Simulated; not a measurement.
Starting structure for B on the (100) surface of germanium (p(2x2) alternately buckled dimers; a constructed slab, bottom: dihydride, held), one in a cell of 66 Å², started at the site 'over Ge at depth 1.6 Å'.

```xyz
41
Lattice="8.1459 0.0000 0.0000 0.0000 8.1459 0.0000 0.0000 0.0000 30.5000" Properties=species:S:1:pos:R:3 pbc="T T T"
Ge     2.0365     0.0000    10.6178
Ge     6.1094     0.0000    10.6178
Ge     2.0365     4.0729    10.6178
Ge     6.1094     4.0729    10.6178
Ge     2.0365     2.0365    12.0578
Ge     6.1094     2.0365    12.0578
Ge     2.0365     6.1094    12.0578
Ge     6.1094     6.1094    12.0578
Ge    -0.0164     2.0385    13.4840
Ge     4.0894     2.0344    13.4840
Ge    -0.0164     6.1074    13.4840
Ge     4.0894     6.1115    13.4840
Ge    -0.0696     0.0000    14.9154
Ge     4.0857     0.0000    14.9220
Ge    -0.0127     4.0729    14.9220
Ge     4.1425     4.0729    14.9154
Ge     1.9986     0.0000    16.2559
Ge     6.0767     0.0000    16.4488
Ge     2.0744     4.0729    16.2559
Ge     6.1421     4.0729    16.4488
Ge     2.0365     2.0365    17.6672
Ge     6.1094     2.0365    17.9256
Ge     2.0365     6.1094    17.6672
Ge     6.1094     6.1094    17.9256
Ge     0.0882     1.9041    19.2789
Ge     3.9847     2.1688    19.2789
Ge     0.0882     6.2417    19.2789
Ge     3.9847     5.9771    19.2789
Ge     0.6398     0.0000    20.9146
Ge     3.0562     0.0000    20.0425
Ge     1.0167     4.0729    20.0425
Ge     3.4331     4.0729    20.9146
H      3.2426     0.0000     9.6127
H      0.8304     0.0000     9.6127
H      7.3155     0.0000     9.6127
H      4.9033     0.0000     9.6127
H      3.2426     4.0729     9.6127
H      0.8304     4.0729     9.6127
H      7.3155     4.0729     9.6127
H      4.9033     4.0729     9.6127
B      0.0882     1.9041    21.6946
```

All values below come from PBE (plane waves to 420 eV, PAW).

Model: 41-atom slab, 11.3 Å thick at the start with caps and adatoms under the adsorbate (thin: gaps and levels are the slab's own), 3x3x1 mesh, Fermi-Dirac 0.01 eV, dipole correction, 24 atoms held, the rest relaxed; no symmetry held; spin-polarised, no spin-orbit, no U, no dispersion correction. Held atoms (counted from 1): 1, 2, 3, 4, 5, 6, 7, 8, 9, 10, 11, 12, 13, 14, 15, 16, 33, 34, 35, 36, 37, 38, 39, 40.

Which atoms move most when this structure relaxes, how far, and what energy is gained?

the energy falls by 1.34 eV. The run ends with a moment of 0.1 μB a cell, a value that depends on the mesh. At the end it is bonded to 3 Ge. In PBE it is, or lies within 0.03 eV of, the lowest of the starts that converged. Moves over a fifth of the largest (Å, atoms counted from 1):

```tsv
atom	Δx	Δy	Δz
B41	0.37	0.13	-0.57
Ge31	-0.12	-0.15	0.64
Ge25	0.10	0.16	-0.31
Ge29	0.13	0.10	-0.26
Ge27	-0.11	-0.20	0.18
Ge30	0.18	0.04	0.05
Ge21	0.15	-0.01	-0.10
Ge23	-0.11	0.01	0.14
```

Path of the relaxation:

```csv
step,E − E_final (eV),largest force component (eV/Å)
1,1.335,0.650
2,0.943,0.751
3,0.534,0.865
4,0.200,0.684
6,0.015,0.241
7,0.004,0.079
8,0.000,0.046
9,0.000,0.016
```
